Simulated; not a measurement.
## BP: uniaxial strain ε_zz = +1.29 %

The parent structure is BP in the zinc blende structure (space group F-43m, No. 216; a = 4.548 Å). Axes: x, y, z lie along the cube axes.

Now apply this change: uniaxial strain ε_zz = +1.29 %, all other strain components held at zero; the atoms relax in the strained cell.

The values are results of Kohn–Sham DFT with the PBE functional, run with PAW and 420 eV plane waves, no spin-orbit coupling, earlier PAW set, not measurements. Settings: 12×12×12 k-points, 0.05 eV Fermi–Dirac smearing.

The volume per atom goes up by 0.15 Å³, from 11.76 Å³ to 11.91 Å³ and the space group changes from F-43m (No. 216) to I-4m2 (No. 119). The shortest interatomic distance grows by 0.009 Å (1.969 Å → 1.978 Å) and the energy rises by 2.1 meV/atom. The pressure (mean of the normal stresses, compression positive) goes from zero to -2.03 GPa and the band gap drops by 0.08 eV (1.25 eV → 1.17 eV). The gap character amounts to indirect, Γ → k = (0, 0.417, 0.417) in the run's primitive reciprocal basis and the electron mass stays 1.3 mₑ along k, 0.23 mₑ across (off the special points). The valence-band top at Γ (three highest levels, from the VBM) goes from 0.00, 0.00, 0.00 eV to 0.00, 0.00, -0.13 eV and the valley order (the lowest conduction-band minima on the path, energy above the VBM, named in the base's zone) changes from a point along ⟨100⟩, about 1.2 Å⁻¹ from Γ 1.25 eV to a point along [010], about 1.1 Å⁻¹ from Γ 1.18 eV; a point along [001], about 1.1 Å⁻¹ from Γ 1.34 eV. The stress (xx, yy, zz, yz, xz, xy; compression positive) amounts to (-0.88, -0.88, -4.32, 0.00, 0.00, 0.00) GPa.

Final structure:

```
CELL_PARAMETERS angstrom
      0.00000     2.27414     2.30348
      2.27414     0.00000     2.30348
      2.27414     2.27414     0.00000
ATOMIC_POSITIONS crystal
  P  0.75000 0.75000 0.75000
  B  0.00000 0.00000 0.00000
```

Cost of the whole job for the changed cell (relaxation, final SCF and bands): around 18 core-seconds (rough).

Masses are band curvatures over ±0.01 Å⁻¹ around the edge. Along k means along the line from Γ to the band edge. Stability against distortions was not tested. k-point labels follow each cell's own Brillouin zone.
